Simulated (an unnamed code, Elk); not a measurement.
An Elk input for a self-consistent single point of Rb₃Cd (Pm-3m, 4 atoms in the cell) (DFT, PBEsol, spin-orbit coupling in second variation, all-electron FP-LAPW, Elk's shipped species files, default APW+lo basis):

```
tasks
  0

xctype
  22

spinorb
  .true.

lmaxi
  3

nempty
  10

swidth
  0.00367493

maxscl
  100

scale
  1.889726125

avec
    6.4324380000    0.0000000000    0.0000000000
    0.0000000000    6.4324380000    0.0000000000
    0.0000000000    0.0000000000    6.4324380000

sppath
  'species/'

atoms
  2
  'Rb.in'
  3
  0.0000000000  0.5000000000  0.5000000000    0.0 0.0 0.0
  0.5000000000  0.0000000000  0.5000000000    0.0 0.0 0.0
  0.5000000000  0.5000000000  0.0000000000    0.0 0.0 0.0
  'Cd.in'
  1
  0.0000000000  0.0000000000  0.0000000000    0.0 0.0 0.0

ngridk
  4 4 4
```

Question: Give the unnamed-code input for the same structure, mesh, smearing and functional.

Answer: This is the input that was run; spellings and numerical settings could be chosen otherwise.

Unnamed-code input:
```yaml
crystal:
  lattice:
    - [6.432438, 0.000000, 0.000000]
    - [0.000000, 6.432438, 0.000000]
    - [0.000000, 0.000000, 6.432438]
  atoms:
    - { symbol: Rb, position: [0.000000, 0.500000, 0.500000] }
    - { symbol: Rb, position: [0.500000, 0.000000, 0.500000] }
    - { symbol: Rb, position: [0.500000, 0.500000, 0.000000] }
    - { symbol: Cd, position: [0.000000, 0.000000, 0.000000] }
basis:
  ecutwfc: 420.0
kpoints:
  mp_grid: { grid: [4, 4, 4] }
hamiltonian:
  xc: pbesol
  pseudopotentials: { paw: { folder: ./paw }, kind: paw_fr }
magnetization:
  noncollinear: true
  spin_orbit: true
scf:
  occupations: { method: fermi_dirac, width: 0.1 }
output:
  forces: true
  eigenvalues: true
  stress: true
```

Basis, cutoffs, solver keys and any potentials are the target program's own. This input uses DFT, PBEsol with spin-orbit coupling, plane waves, PAW files made with PBE. Both were run: size of the net moment 0.00 μB/atom in Elk and 0.00 in the unnamed code.

On Elk: the starting cell comes from a database of computed structures (which also holds hypothetical and non-ambient phases and stackings), without a prior relaxation at this level. Its lattice was rescaled by a random factor within 2.5 % of one. Values depend on the basis (sphere radii, cutoffs, local orbitals), which need not be converged.

On the unnamed code: the starting cell comes from a database of computed structures (which also holds hypothetical and non-ambient phases and stackings), without a prior relaxation at this level. Its lattice was rescaled by a random factor within 2.5 % of one.
